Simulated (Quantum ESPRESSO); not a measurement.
## Quick settings and what they miss: Sr2H3I (P-3m1, 6 atoms in the cell)

Self-consistent single point.

```xyz
6
Lattice="4.1706 0.0000 0.0000 -2.0853 3.6118 0.0000 0.0000 0.0000 7.5521" Properties=species:S:1:pos:R:3 pbc="T T T"
Sr     2.0853     1.2039     5.1253
Sr     0.0000     2.4079     2.4268
H      0.0000     0.0000     3.7761
H      2.0853     1.2039     2.6980
H      0.0000     2.4079     4.8541
I      0.0000     0.0000     0.0000
```

Method of the run: LDA (PZ), GBRV 1.5 ultrasoft (LDA) pseudopotentials (plane waves; Quantum ESPRESSO).

Base settings: ecutwfc = 40 Ry; ecutrho = 200 Ry; occupations = fixed; potentials = {Sr: sr_lda_v1.uspp.F.UPF, H: h_lda_v1.4.uspp.F.UPF, I: i_lda_v1.uspp.F.UPF}; K_POINTS = automatic 5 5 3 0 0 0; nbnd = 19; conv_thr = 1e-08 Ry; mixing_beta = 0.5.

Tight run (finer mesh or higher cutoff; not a proven limit): ecutwfc: 40 Ry → 56 Ry; ecutrho: 200 Ry → 280 Ry; conv_thr: 1e-08 Ry → 7.3e-11 Ry; K_POINTS: automatic 5 5 3 0 0 0 → automatic 7 7 5 0 0 0. It gave top of the valence band (on the code's own zero) 6.94 eV; gap on the k-point mesh 1.82 eV; pressure -1.59 GPa; largest force (vector length) 0.076 eV/Å.

Quick runs, as changes from the base:
- A: the base itself
- B: ecutwfc: 40 Ry → 28 Ry; ecutrho: 200 Ry → 140 Ry; K_POINTS: automatic 5 5 3 0 0 0 → automatic 4 4 4 0 0 0
- C: ecutwfc: 40 Ry → 32 Ry; ecutrho: 200 Ry → 160 Ry; occupations: fixed → smearing; nbnd: 19 → default; conv_thr: 1e-08 Ry → 7.3e-06 Ry; K_POINTS: automatic 5 5 3 0 0 0 → automatic 2 2 2 1 1 1; smearing: default → gaussian; degauss: default → 0.0147 Ry
- D: occupations: fixed → smearing; nbnd: 19 → default; K_POINTS: automatic 5 5 3 0 0 0 → automatic 4 4 4 0 0 0; smearing: default → fermi-dirac; degauss: default → 0.036749 Ry
- E: ecutwfc: 40 Ry → 20 Ry; ecutrho: 200 Ry → 100 Ry; conv_thr: 1e-08 Ry → 7.3e-05 Ry; pseudopotentials: {Sr: sr_lda_v1.uspp.F.UPF, H: h_lda_v1.4.uspp.F.UPF, I: i_lda_v1.uspp.F.UPF} → {Sr: sr_pbesol_v1.uspp.F.UPF, H: h_pbesol_v1.4.uspp.F.UPF, I: i_pbesol_v1.uspp.F.UPF}; K_POINTS: automatic 5 5 3 0 0 0 → automatic 4 4 4 0 0 0 [PBEsol]

Energies are extrapolated to zero smearing width, which holds to low order in the width alone (under cold and Methfessel-Paxton smearing the free energy itself is taken).

Dashes: gap of D, none could be read from the occupations under its wide Fermi-Dirac smearing (no sign of a metal: B has a gap on the same mesh); energy of E, another energy zero.

Gaps are read on each run's own mesh, which may miss the band edges.

† marks runs with another functional, U, potentials or spin treatment: their distance from the tight run is not a convergence error alone.

The count of work is k-points × plane waves × bands × iterations; it is no time. 

The starting cell comes from a database of computed structures (which also holds hypothetical and non-ambient phases and stackings), without a prior relaxation at this level. Its lattice was rescaled by a random factor within 2.5 % of one. Spin-orbit coupling is off.

```tsv
run	energy less tight (meV/atom)	pressure less tight (GPa)	largest miss in a force vector (eV/Å)	gap on the mesh less tight (eV)	count of work / tight
A	0.9	0.00	0.002	0.071	0.18
B	5.3	0.04	0.007	0.026	0.12
C	-22.6	-0.49	0.062	1.837	0.024
D	16.2	0.17	0.075	–	0.20
E†	–	0.46	0.023	0.120	0.044
```

Among the runs at the tight run's level, the energy misses run from 0.9 to 22.6 meV/atom.

Left out of this page: 2 runs of the series outside the window shown, repeating another row's setting, or not comparable.
